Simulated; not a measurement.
```
CELL_PARAMETERS angstrom
      6.72243     0.00000     0.00000
      0.00000     6.39576     0.00000
      0.00000     0.00000    12.05938
ATOMIC_POSITIONS crystal
  Ga 0.99374 0.00656 0.00214
  P  0.00319 0.37822 0.00048
  Ga 0.67292 0.50656 0.00214
  P  0.66347 0.87822 0.00048
  Ga 0.49577 0.00594 0.16108
  P  0.50273 0.37905 0.16108
  Ga 0.17090 0.50594 0.16108
  P  0.16394 0.87905 0.16108
  Ga 0.99374 0.00656 0.32002
  P  0.00319 0.37822 0.32167
  Ga 0.67292 0.50656 0.32002
  P  0.66347 0.87822 0.32167
  Al 0.50389 0.99270 0.48674
  As 0.50746 0.37434 0.48837
  Al 0.16278 0.49270 0.48674
  As 0.15921 0.87434 0.48837
  Al 0.00132 0.99331 0.66108
  As 0.00894 0.37407 0.66108
  Al 0.66535 0.49331 0.66108
  As 0.65773 0.87407 0.66108
  Al 0.50389 0.99270 0.83542
  As 0.50746 0.37434 0.83378
  Al 0.16278 0.49270 0.83542
  As 0.15921 0.87434 0.83378
```

Method: PBE (plane waves to 420 eV, PAW). No spin–orbit coupling; PBE gaps are too small against experiment. Its k-point mesh 4×4×2, Fermi–Dirac width 0.01 eV.

Q: This cell holds two materials in layers. Name them, and give its gap.

A: A (11-20) superlattice of 3 layers of GaP and 3 of AlAs (both in the wurtzite type), in-plane lattice that of GaP; the cell holds Ga6P6Al6As6 (GaP and AlAs held in this type, which need not be the stable form).
The strain of bulk AlAs held on this lattice, in plane and along the normal is -3.96 and -3.72 %, then +2.99 %. The PBE gap of the superlattice over the mesh and listed points off it is 1.23 eV.
